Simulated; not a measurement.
Start from InP in the zinc blende structure (space group F-43m, No. 216; a = 5.9598 Å).

Level of theory: PBE/PAW, no spin-orbit coupling, earlier PAW set.

Base values:

Band gap: 0.44 eV
Electron mass: 0.037 mₑ (at Γ)
Smallest direct gap: 0.44 eV
Lattice parameter a: 5.960 Å
Gap character: direct at Γ

It is then changed as follows: every P is replaced by Cl; the structure is relaxed again.

### Question
Predict the new band gap.

### Answer
The band gap rises by 2.06 eV, from 0.44 eV to 2.50 eV.

### Question
What does the calculation give for the electron mass after the change?

### Answer
The electron mass becomes 1.1 mₑ along k, 0.59 mₑ across (at X) (base: 0.037 mₑ (at Γ)).

### Question
Estimate the effect on the smallest direct gap.

### Answer
The smallest direct gap grows by 2.14 eV (0.44 eV → 2.58 eV).

### Question
How does this affect the lattice parameter a?

### Answer
The lattice parameter a goes up by 1.186 Å (5.960 Å → 7.146 Å).

### Question
What does the calculation give for the gap character after the change?

### Answer
The gap character becomes indirect, W → X (base: direct at Γ).

Masses are band curvatures over ±0.01 Å⁻¹ around the edge. Along k means along the line from Γ to the band edge. No phonon test of stability was made. As relaxed here, InCl is a hypothetical phase, not in the database extracts checked.
